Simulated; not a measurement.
Consider Ti vacancy in TiB2 (P6/mmm), neutral cell. Method: PBE, PAW (plane waves to 420 eV).

Cell of 81 host sites held at the relaxed PBE lattice; a 2×2×2 k-point mesh shifted by half a step along c; Fermi-Dirac width 0.10 eV, spin-restricted; finite-size errors left in. Static, classical nuclei. Forms of the defect that were not tried may lie lower.

Barriers: single points on a 3×3×3 k-point mesh shifted by half a step along c at the bands' geometries (they differ from the bands' own by up to 0.11 eV, and are uncertain by about as much).

The step: one Ti atom jumps into the vacancy from a nearby Ti site. Atoms about the jump, Cartesian Å from the middle of the jump, before and after:

```csv
atom,x0,y0,z0,x1,y1,z1
Ti1,1.50,0.00,0.00,-1.50,0.00,0.00
B2,-0.01,0.87,-1.60,0.01,0.87,-1.60
B3,-0.01,-0.87,-1.60,0.01,-0.87,-1.60
B4,-0.01,0.87,1.60,0.01,0.87,1.60
B5,-0.01,-0.87,1.60,0.01,-0.87,1.60
Ti6,-0.01,2.61,0.00,0.01,2.61,0.00
Ti7,-0.01,-2.61,0.00,0.01,-2.61,0.00
B8,-1.52,1.74,-1.60,-1.51,1.75,-1.61
B9,-1.52,-1.74,-1.60,-1.51,-1.75,-1.61
B10,1.51,1.75,-1.61,1.52,1.74,-1.60
B11,1.51,-1.75,-1.61,1.52,-1.74,-1.60
B12,1.51,1.75,1.61,1.52,1.74,1.60
B13,-1.52,1.74,1.60,-1.51,1.75,1.61
B14,-1.52,-1.74,1.60,-1.51,-1.75,1.62
B15,1.51,-1.75,1.62,1.52,-1.74,1.60
B16,-3.02,0.87,-1.60,-3.03,0.88,-1.61
B17,-3.02,-0.87,-1.60,-3.03,-0.88,-1.61
B18,3.03,0.88,-1.61,3.02,0.87,-1.60
B19,3.03,-0.88,-1.61,3.02,-0.87,-1.60
B20,3.03,0.88,1.61,3.02,0.87,1.60
B21,-3.02,0.87,1.60,-3.03,0.88,1.61
B22,3.03,-0.88,1.61,3.02,-0.87,1.60
B23,-3.02,-0.87,1.60,-3.03,-0.88,1.61
```

**Question.** Predict the transition state.

**Answer.** 
| atom | x | y | z |
|---|---|---|---|
| Ti1 | -0.01 | 0.00 | 0.00 |
| B2 | -0.01 | 0.93 | -1.88 |
| B3 | -0.01 | -0.92 | -1.88 |
| B4 | -0.01 | 0.93 | 1.88 |
| B5 | -0.01 | -0.92 | 1.88 |
| Ti6 | -0.01 | 2.68 | 0.00 |
| Ti7 | -0.01 | -2.67 | 0.00 |
| B8 | -1.51 | 1.73 | -1.61 |
| B9 | -1.51 | -1.72 | -1.61 |
| B10 | 1.50 | 1.73 | -1.61 |
| B11 | 1.50 | -1.72 | -1.61 |
| B12 | 1.50 | 1.73 | 1.61 |
| B13 | -1.51 | 1.73 | 1.61 |
| B14 | -1.51 | -1.72 | 1.61 |
| B15 | 1.50 | -1.72 | 1.61 |
| B16 | -3.03 | 0.87 | -1.61 |
| B17 | -3.03 | -0.86 | -1.61 |
| B18 | 3.02 | 0.87 | -1.61 |
| B19 | 3.02 | -0.86 | -1.61 |
| B20 | 3.02 | 0.87 | 1.61 |
| B21 | -3.03 | 0.87 | 1.61 |
| B22 | 3.02 | -0.86 | 1.61 |
| B23 | -3.03 | -0.86 | 1.61 |
It lies 5.88 eV above the start and 5.88 eV above the end. The saddle point's order was not checked, and it lies on a symmetry element of the cell, where a band can be held.
